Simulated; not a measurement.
## Elastic constant C13 of double-hcp La at several levels of theory

No measured value is used here.

```json
[
 {"level (code)": "LDA", "value (GPa)": "9.3", "cell (Å³/atom)": "32.21"},
 {"level (code)": "PBE", "value (GPa)": "10.2", "cell (Å³/atom)": "37.13"},
 {"level (code)": "PBEsol", "value (GPa)": "[?]", "cell (Å³/atom)": "33.96"},
 {"level (code)": "r²SCAN", "value (GPa)": "9.9", "cell (Å³/atom)": "37.27"}
]
```

### Question
Complete the blanks.

### Answer

- PBEsol, value (GPa): 8.5

Each level is taken at its own relaxed cell. Cutoffs differ between the levels. All use one 18×18×6 k-mesh with narrow Fermi–Dirac smearing (0.03 to 0.04 eV), so small differences between levels, and their order, may come from the mesh rather than the functional. The program's density-functional and Hartree–Fock values are scalar-relativistic unless marked +SOC, with PAW data made under PBE.
